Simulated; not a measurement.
Consider RbBr in the rock salt structure (space group Fm-3m, No. 225; a = 7.018 Å). Axes: x, y, z lie along the cube axes.

All numbers come from PBE, PAW, 420 eV (no spin-orbit coupling).

Base values:

| Item | Value |
|---|---|
| Valence-band top at Γ | 0.00, 0.00, 0.00 eV |
| Shortest interatomic distance | 6.631 bohr |
| Band gap | 4.19 eV |

One thing is altered: uniaxial strain ε_zz = −1.00 %, all other strain components held at zero, atoms relaxed at fixed cell.

**Question.** How does this affect the valence-band top at Γ?

**Answer.** The valence-band top at Γ (three highest levels, from the VBM) becomes 0.00, -0.01, -0.01 eV (base: 0.00, 0.00, 0.00 eV).

**Question.** What happens to the shortest interatomic distance?

**Answer.** The shortest interatomic distance decreases by 0.0663 bohr (6.631 bohr → 6.564 bohr).

**Question.** Predict the new band gap.

**Answer.** The band gap goes up by 0.02 eV (4.19 eV → 4.21 eV).

Stability against distortions was not tested.
